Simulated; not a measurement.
A structure of germanium (1 1 1) on rock-salt NaCl (1 1 1) (film strained to the substrate, faces as cut) off equilibrium:

```yaml
crystal:
  lattice:
    - [4.02871, 0.00000, 0.02206]
    - [-2.01435, 3.48896, 0.08320]
    - [-0.68786, -0.09092, 27.40054]
  atoms:
    - { symbol: Cl, position: [0.22893, 0.01118, 0.03387] }
    - { symbol: Cl, position: [0.55129, 0.64229, 0.15226] }
    - { symbol: Cl, position: [0.89265, 0.29052, 0.27298] }
    - { symbol: Cl, position: [0.25828, 0.95047, 0.39319] }
    - { symbol: Na, position: [0.88418, 0.32021, 0.09095] }
    - { symbol: Na, position: [0.22051, 0.96559, 0.20995] }
    - { symbol: Na, position: [0.56270, 0.61511, 0.32811] }
    - { symbol: Na, position: [0.94287, 0.27956, 0.45033] }
    - { symbol: Ge, position: [0.38255, 0.86355, 0.53594] }
    - { symbol: Ge, position: [0.98481, 0.02486, 0.58935] }
    - { symbol: Ge, position: [0.30579, 0.64073, 0.63329] }
    - { symbol: Ge, position: [0.43036, 0.62868, 0.72458] }
    - { symbol: Ge, position: [0.76496, 0.28687, 0.75721] }
    - { symbol: Ge, position: [0.69598, 0.22967, 0.84835] }
    - { symbol: Ge, position: [0.02599, 0.88649, 0.88306] }
    - { symbol: Ge, position: [0.53600, 0.27938, 0.95313] }
```

Computed with PBE (plane waves to 420 eV, PAW). No spin–orbit coupling; the runs are not spin-polarised. Its k-point mesh 7×7×1, Fermi–Dirac width 0.05 eV.

### Question
What forces act on the atoms (eV/Å, in the order given), and what is the pressure?

### Answer
```tsv
atom	Fx	Fy	Fz
Cl1	-0.163	-0.176	0.494
Cl2	0.010	0.007	0.090
Cl3	0.007	0.007	-0.111
Cl4	-0.025	0.012	-0.135
Na5	0.026	0.030	-0.140
Na6	0.003	0.005	-0.015
Na7	0.024	0.007	0.180
Na8	0.020	0.002	0.051
Ge9	0.027	-0.121	-0.599
Ge10	0.140	0.033	0.262
Ge11	-0.180	0.064	0.252
Ge12	0.034	-0.035	0.350
Ge13	-0.161	0.049	-0.277
Ge14	0.257	-0.151	-0.474
Ge15	-0.039	0.422	0.411
Ge16	0.020	-0.154	-0.339
```

Pressure: 0.43 GPa.
